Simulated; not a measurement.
Starting geometry of a relaxation of a model of amorphous Si48O94, as a machine-learned potential (CHGNet) and a short ab initio anneal left it, thermal displacements included (the thermostat lags, so the frame can be far hotter than the set 300 K). It is a model cell: composition and starting density were chosen by hand, and all elements were melted together. Formal charges leave 4 electrons over.

```
O47Si24
1.0
   12.88078     0.00000     0.00000
    0.00000    12.88078     0.00000
    0.00000     0.00000    12.88078
Si O
48 94
Direct
  0.67124   0.65738   0.46196
  0.30045   0.44874   0.48700
  0.36836   0.89776   0.48097
  0.60146   0.48990   0.90036
  0.43768   0.07319   0.94691
  0.25652   0.51406   0.09809
  0.70243   0.97597   0.18144
  0.63678   0.23816   0.51766
  0.73095   0.81674   0.88817
  0.95354   0.96369   0.64433
  0.01269   0.80417   0.45700
  0.12997   0.38714   0.94979
  0.60367   0.40426   0.67522
  0.60186   0.87305   0.50158
  0.88844   0.65715   0.57761
  0.17984   0.43162   0.30992
  0.82650   0.33108   0.42539
  0.48736   0.92095   0.27672
  0.67004   0.04593   0.86388
  0.72675   0.05018   0.61918
  0.97765   0.16379   0.36985
  0.09592   0.14597   0.57643
  0.91685   0.34274   0.03648
  0.44788   0.40458   0.02563
  0.53716   0.70427   0.91373
  0.00838   0.98119   0.00035
  0.87840   0.93753   0.35051
  0.93190   0.45780   0.25382
  0.13575   0.81512   0.91213
  0.31326   0.11089   0.52095
  0.94111   0.35501   0.82284
  0.94535   0.78167   0.77736
  0.25235   0.89659   0.27999
  0.32537   0.27890   0.87550
  0.87057   0.14726   0.92555
  0.48168   0.55850   0.57147
  0.69864   0.64779   0.03427
  0.34235   0.26338   0.35815
  0.36201   0.19529   0.13578
  0.25373   0.28667   0.64825
  0.54384   0.13830   0.33069
  0.83912   0.41850   0.62099
  0.13420   0.10138   0.18966
  0.14481   0.72497   0.13217
  0.36112   0.85281   0.86498
  0.93579   0.81237   0.16397
  0.44962   0.78822   0.65445
  0.79190   0.64106   0.25238
  0.40068   0.29789   0.07860
  0.20498   0.62104   0.14614
  0.24942   0.42851   0.18991
  0.72516   0.60490   0.15089
  0.37182   0.54256   0.50359
  0.71199   0.55762   0.94892
  0.56343   0.44471   0.00727
  0.63091   0.13993   0.25388
  0.63459   0.40876   0.80041
  0.56167   0.83683   0.61692
  0.71729   0.44314   0.62011
  0.24376   0.81549   0.85223
  0.25292   0.40322   0.59352
  0.09345   0.93244   0.91973
  0.03342   0.74462   0.86936
  0.60302   0.29908   0.61848
  0.94794   0.70255   0.67519
  0.70117   0.31659   0.43836
  0.92911   0.04501   0.92851
  0.03893   0.36844   0.03814
  0.04998   0.20190   0.47738
  0.57885   0.69494   0.03077
  0.66342   0.78889   0.43395
  0.71521   0.61908   0.34845
  0.16769   0.78244   0.02572
  0.30934   0.32825   0.75873
  0.19190   0.06910   0.54195
  0.00142   0.86214   0.57880
  0.07672   0.36888   0.82844
  0.43108   0.86351   0.74798
  0.55141   0.18191   0.45229
  0.39626   0.00971   0.54849
  0.46974   0.65882   0.65683
  0.36492   0.16379   0.90869
  0.08406   0.06220   0.07485
  0.88274   0.40536   0.93537
  0.96273   0.90891   0.75955
  0.37777   0.50892   0.06748
  0.57571   0.58040   0.49478
  0.58697   0.90492   0.20296
  0.94330   0.04220   0.36488
  0.42606   0.36800   0.90239
  0.82742   0.75939   0.20715
  0.48721   0.86332   0.42433
  0.92937   0.22475   0.83781
  0.61759   0.77449   0.85142
  0.89665   0.38354   0.71853
  0.66385   0.04372   0.73559
  0.49659   0.46325   0.65250
  0.32567   0.14903   0.40401
  0.87642   0.32922   0.54177
  0.47793   0.03381   0.33438
  0.95159   0.89521   0.25034
  0.86994   0.21815   0.37955
  0.13988   0.23839   0.64548
  0.21772   0.29514   0.94953
  0.77042   0.74486   0.98912
  0.18944   0.49781   0.99412
  0.41838   0.21692   0.26279
  0.86400   0.41336   0.34621
  0.80913   0.77546   0.80058
  0.97195   0.67638   0.48175
  0.33612   0.19416   0.61225
  0.01938   0.71264   0.15430
  0.75919   0.95922   0.31988
  0.52831   0.58965   0.85533
  0.35614   0.80120   0.56104
  0.72448   0.17176   0.57316
  0.56090   0.07187   0.92291
  0.05355   0.15894   0.26410
  0.19872   0.79053   0.23589
  0.26735   0.91284   0.40050
  0.87243   0.85735   0.45056
  0.89413   0.53062   0.60150
  0.88584   0.22554   0.03345
  0.82597   0.99330   0.63376
  0.42580   0.09871   0.08071
  0.89708   0.57778   0.26453
  0.74686   0.14059   0.89239
  0.21576   0.01150   0.23654
  0.21820   0.49936   0.39886
  0.92412   0.88579   0.05378
  0.42755   0.76770   0.93161
  0.70907   0.93795   0.91164
  0.66768   0.96887   0.52269
  0.23619   0.17952   0.13910
  0.38079   0.87664   0.24787
  0.38368   0.95861   0.91062
  0.22407   0.30071   0.32653
  0.37743   0.36848   0.41958
  0.00565   0.08443   0.64208
  0.06128   0.43205   0.27640
  0.88799   0.42254   0.14146
  0.76144   0.67496   0.55444
```

Calculation: PBE, scalar-relativistic without spin-orbit coupling (plane waves to 420 eV, PAW). Sampling: the zone centre alone; Fermi-Dirac width 0.02 eV; no spin polarisation. The cell may change its volume and shape.

Cut-offs for bonds: Si-Si 2.60 Å, Si-O 2.00 Å, O-O 1.58 Å. Two cations that share two anions don't count as bonded, nor two that share one unless they lie closer than Si-Si 2.38 Å.

Q: What does the relaxation do?

A: The energy falls by 155 meV/atom in 25 steps, and the largest force component goes from 6.60 to 0.029 eV/Å. Self-consistency was reached. The volume changes by +4.0 %, to 2223.0 Å³ (the energy change holds a step of up to some meV/atom where a fresh plane-wave basis is taken at the new cell). Stress components of up to 0.0 GPa stay. Mean coordination at one set of cut-offs (metal atoms count anions alone where O, N, F or Cl are present): Si 3.90 to 3.96, O 1.99 to 2.02. A later run seeded with moments lost them.

Q: Which 6 atoms move most, and how (Å, apart from the cell's own change and a common shift)?

A: 
```json
[
 {"atom": "O68", "dx": "-0.08", "dy": "-1.04", "dz": "0.21"},
 {"atom": "O106", "dx": "-0.32", "dy": "-0.78", "dz": "0.51"},
 {"atom": "O51", "dx": "-0.12", "dy": "0.83", "dz": "0.37"},
 {"atom": "O97", "dx": "0.70", "dy": "0.54", "dz": "-0.12"},
 {"atom": "O50", "dx": "-0.04", "dy": "0.08", "dz": "-0.82"},
 {"atom": "Si12", "dx": "-0.10", "dy": "-0.68", "dz": "0.37"}
]
```
